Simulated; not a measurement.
C on the 1x1 (101) surface of anatase TiO2 (cut with top plane O), one in a 2x1 cell, started at the site 'hollow O-O-O over O at depth 4.4 Å'

Host crystal: anatase TiO2, with a band gap (PBE, scalar-relativistic without spin-orbit coupling).

The numbers are results of PBE (plane waves to 420 eV, PAW), not measurements.

Model: 37-atom slab, 9.4 Å thick at the start under the adsorbate (thin: gaps and levels are the slab's own), 3x4x1 mesh, Fermi-Dirac 0.01 eV, dipole correction, 14 atoms held, the rest relaxed; no symmetry held; spin-polarised, ending with about 1.3 μB a cell, a value that depends on the mesh; orders that need a larger cell were not tried, no spin-orbit, no U, no dispersion correction. The slab shows no gap over 0.04 eV on its mesh. At the end it is bonded to 2 O. In PBE this state lies 1.27 eV over the lowest of the starts that converged ('bridge O-O (span 2.8 Å)', where the adsorbate paired with a surface O atom).

The energy of the end state, in which the adsorbate bonded to two surface O atoms (at 1.30 and 1.34 Å), against an atom of graphite is 4.95 eV and the work function of the top face comes out as 4.58 eV. The change of the step from the bottom to the top vacuum level, against the clean slab comes out as -0.15 eV, the energy released by relaxation is 2.84 eV and the height of the binding atom over the mean of the host atoms within 0.3 Å of the top one is 0.342 Å. The largest move of a host atom comes out as 0.90 Å. The caution is the host itself rearranges in this cell, so the energy holds part of a reconstruction. The note is in the relaxation the adsorbate left its starting site by 0.7 Å and the cost is about 2.3 core-hours (a rough figure).

A negative adsorption energy means that the adsorbate is more stable on the surface than in its reference.
